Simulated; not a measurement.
Partial pair distribution functions of a relaxed model of amorphous Ti₁₆O₃₂, broadened by 0.06 Å; density 3.83 g/cm³. These are PBE, scalar-relativistic without spin-orbit coupling (plane waves to 420 eV, PAW) values and carry that method's errors.

Preparation: random packing, a CHGNet melt and quench, and a DFT relaxation. O atoms were pushed apart under 1.9 Å during the dynamics, to hinder bonds among them. It is a model cell: composition and starting density were chosen by hand, and all elements were melted together. No dispersion term was used. Its density started from a set value of 3.83 and ended at 3.83 g/cm³. The quench (nominally 2000 K/ps over its main leg) was far faster than any real one, so the model tends to hold more defects than a real film. A cell of this size samples the disorder only roughly. The volume was held where the preparation left it, at a PBE pressure of 2.6 GPa. Stress components on the final sampling reach 5.2 GPa. On a 2×2×2 Γ-centred mesh force components of up to 0.17 eV/Å stay, since the relaxation ran on the zone centre alone.

```
r (Å)  g Ti-O  g Ti-Ti  g O-O
-----  ------  -------  -----
1.55     0.00     0.00   0.00
1.65     0.20     0.00   0.00
1.75     2.14     0.00   0.00
1.85     4.93     0.00   0.00
1.95     5.79     0.00   0.00
2.05     4.31     0.00   0.00
2.15     1.94     0.00   0.01
2.25     0.82     0.00   0.18
2.35     0.42     0.00   0.91
2.45     0.22     0.00   1.76
2.55     0.04     0.00   2.21
2.65     0.09     0.00   2.76
2.75     0.13     0.00   2.94
2.85     0.14     0.22   2.22
2.95     0.14     1.67   1.22
3.05     0.35     2.55   1.12
3.15     0.74     2.60   1.12
3.25     0.62     1.63   0.63
3.35     0.48     1.43   0.48
3.45     0.53     2.64   0.33
3.55     0.97     2.86   0.71
3.65     1.20     2.29   1.03
3.75     1.18     1.89   1.00
3.85     1.00     1.21   0.99
3.95     1.21     0.36   0.77
4.05     1.34     0.41   0.69
```

Within 2.52 Å each Ti has 5.88 O neighbours on average.
